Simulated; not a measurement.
## How far PBE and r2SCAN part for Ge, Ge vacancy

The reference is a 16-atom supercell of Ge in the diamond structure (space group Fd-3m, No. 227; a = 5.762 Å) at its relaxed geometry.

(Cell as relaxed with PBE.)

Levels (PAW): PBE (420 eV, no spin-orbit coupling); r2SCAN (500 eV, scalar-relativistic without spin-orbit coupling).

Each level relaxes its own structure.

The change: one Ge atom is removed, atoms relaxed at fixed cell, starting from a slightly rattled geometry.

```csv
quantity,PBE,r2SCAN
largest displacement of a host atom from its site in the perfect cell,0.09 Å,[?]
pressure,-1.2 GPa,[?]
```

### Question
What does r2SCAN give?

### Answer

- largest displacement of a host atom from its site in the perfect cell, r2SCAN: 0.08 Å
- pressure, r2SCAN: -1.3 GPa

The two differ in detail. Neither level is exact; r2SCAN is the comparison here, not a measurement.

Other magnetic orders, which the real material may have, were not ruled out. In so small a cell the defect repeats every few ångströms: this is an ordered compound, not a dilute defect. A case with no gap was solved on a k-mesh chosen for an insulator, which is coarse for it. Seeded moments were not kept for Ge vacancy.
